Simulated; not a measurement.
## NiO in the rock salt structure (space group Fm-3m, No. 225; ferromagnetic)

```
NiO
1.0
    0.00000     2.09979     2.09979
    2.09979     0.00000     2.09979
    2.09979     2.09979     0.00000
Ni O
1 1
Direct
  0.00000   0.00000   0.00000
  0.50000   0.50000   0.50000
```

All numbers come from PBEsol+U (U_eff on d states: Ni 6.20 eV), spin-orbit coupling left out. Settings: 13×13×13 k-points, 0.05 eV Fermi–Dirac smearing.

| Item | Result |
|---|---|
| Volume per atom | 9.26 Å³ |
| Density | 6.70 g/cm³ |
| Band gap | 2.04 eV, indirect, L → Γ |
| Magnetic state | ferromagnetic |
| Total energy | -3181.593 eV/atom (σ→0; compares only within this code and set-up) |

Other magnetic orders, which the real material may have, were not ruled out. No phonon test of stability was made. The base started in Pm-3m and relaxed to Fm-3m at this level. Where the two band edges lie in opposite spin channels, the gap is a spin-flip gap. In its common phase, real NiO is an antiferromagnetic insulator at low temperature.
